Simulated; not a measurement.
The parent structure is VN in the rock salt structure (space group Fm-3m, No. 225).

```
VN
1.0
    0.00000     2.05846     2.05846
    2.05846     0.00000     2.05846
    2.05846     2.05846     0.00000
N V
1 1
Cartesian
  0.00000   0.00000   0.00000
  2.05846   2.05846   2.05846
```

All numbers come from PBE (PAW; 420 eV plane waves; scalar-relativistic without spin-orbit coupling), earlier PAW set.

One change was made to it. Results:

The volume per atom stays essentially unchanged (8.72 Å³ against 8.71 Å³); the band gap remains zero.

Question: Which of these changes matches the shifts?
(A) pressure 0.3 GPa
(B) pressure 10 GPa
(C) pressure 5 GPa
(D) pressure 7.5 GPa

Answer: A, pressure 0.3 GPa. For comparison, the volume per atom in the other runs: pressure 5 GPa gives 8.59 Å³; pressure 10 GPa gives 8.47 Å³; pressure 7.5 GPa gives 8.53 Å³.

Load acts through the strain it causes; cell and atoms are relaxed under it. Whether these cells are dynamically stable was not tested. No other phases were tried under pressure. Seeded moments were not kept for the base. All final runs are without spin polarisation.
